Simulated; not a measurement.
Functionals compared on OH on the 1x1 (100) surface of rock-salt MgO (cut with top plane Mg + O), one in a 2x2 cell, started at the site 'top Mg', in the program (plane waves, PAW). The structure was relaxed with PBE; the other rows are single points on it, each with its references at the same level. Cutoff 420 eV (500 eV for r2SCAN). The points keep PBE's geometry, so the relaxation of a polaron and the settling of charge on one site are left out. All four functionals used the same mesh, 3x3x1.

Host crystal: rock-salt MgO, with a band gap (PBE, scalar-relativistic without spin-orbit coupling).

Model: 34-atom slab, 6.4 Å thick at the start under the adsorbate (thin: gaps and levels are the slab's own), 3x3x1 mesh, Fermi-Dirac 0.01 eV, dipole correction, 16 atoms held, the rest relaxed; start symmetry kept, larger cells not searched; spin-polarised, ending with about 1.0 μB a cell; orders that need a larger cell were not tried, no spin-orbit, no U, no dispersion correction. It is one chosen start, not shown to be the lowest state of the adsorbate. These notes are the PBE run's. RPBE: The program's check for a lower electronic state was not made. r2SCAN: The program's check for a lower electronic state was not made. HSE06: The program's check for a lower electronic state was not made. Adsorption energies are against H2O(g) − ½ H2(g). A negative adsorption energy means that the adsorbate is more stable on the surface than in its reference.

```csv
functional,adsorption energy (eV),magnetic moment of the cell (μB)
PBE,2.09,1.00
RPBE,2.15,1.00
r2SCAN,2.10,1.00
HSE06,2.61,1.00
```

The program is a first-principles code.
